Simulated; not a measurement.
Start of a relaxation of hexagonal WC (1 0 0) on zinc-blende AlAs (0 0 1) (film strained to the substrate, started from cuts of the bulks and a machine-learned relaxation; slabs Al5As6 and W8C8, which can lie off the formulas), prepared with a machine-learned potential:

```xyz
27
Lattice="4.0507 0.0000 -0.0013 0.0000 4.0507 -0.0065 -0.6840 0.9693 26.7224" Properties=species:S:1:pos:R:3 pbc="T T T"
Al    -0.0075     4.0262     5.0898
Al     2.0265     1.9009     2.2384
Al    -0.0076     4.0342    10.8947
Al     2.0210     2.0100     7.9924
Al     1.9754     1.9954    13.8036
As    -0.0100     1.9978     3.6420
As     1.8823     3.9230     0.7149
As    -0.0042     2.0086     9.4472
As     2.0201     4.0333     6.5305
As    -0.0410     2.0240    15.2513
As     2.0136     4.0239    12.3337
W      1.1577     2.8075    17.4064
W      3.2145     0.7950    17.3992
C      1.1825     0.7854    18.1520
C      3.1866     2.8198    18.1864
W      2.1797     3.8387    19.9189
W      0.1554     1.8099    19.9011
C      2.1803     1.8130    20.7573
C      0.1564     3.8393    20.7549
W      3.1928     4.8610    22.4830
W      1.1672     2.8355    22.4867
C      3.1929     2.8374    23.3183
C      1.1672     4.8652    23.3206
W      0.1502     1.8419    25.1143
W      2.1888     3.8508    25.1079
C      0.1519     3.8731    25.8371
C      2.1896     1.8268    25.8360
```

Computed with PBE (plane waves to 420 eV, PAW). Scalar-relativistic, without spin–orbit coupling; the runs are not spin-polarised. Its k-point mesh 8×8×1, Fermi–Dirac width 0.05 eV.

Held fixed: cell quantities a, b, gamma; free forces relaxed under 0.04 eV/Å.

Task: What does it relax into, and how much energy is released?

Result: The energy falls by 1.175 eV, and the end has space group P1.

```xyz
27
Lattice="4.0504 0.0006 0.0560 0.0004 4.0501 -0.0713 -0.3059 0.5406 26.2733" Properties=species:S:1:pos:R:3 pbc="T T T"
Al    -0.1390     4.0623     5.0015
Al     1.9417     1.9620     2.1882
Al    -0.2179     4.1650    10.7289
Al     1.8463     2.0897     7.9278
Al     1.7698     2.1942    13.6455
As    -0.1067     2.0114     3.5934
As     1.8821     3.9532     0.6289
As    -0.1988     2.1149     9.3293
As     1.8665     4.0890     6.4573
As    -0.2752     2.2206    15.1317
As     1.7874     4.1935    12.1920
W      1.7189     2.2540    17.0236
W      3.7440     0.2286    17.0574
C      1.7078     0.2446    17.8604
C      3.7309     2.2694    17.9025
W      2.6911     3.3156    19.5308
W      0.6766     1.2815    19.5382
C      2.6854     1.3027    20.4158
C      0.6582     3.3248    20.3524
W      3.6733     4.3685    22.0598
W      1.6480     2.3434    22.0761
C      3.6619     2.3585    22.9450
C      1.6367     4.3840    22.8757
W      0.5922     1.3899    24.6052
W      2.6357     3.3921    24.5991
C      0.6092     3.4404    25.3042
C      2.5992     1.3598    25.3732
```
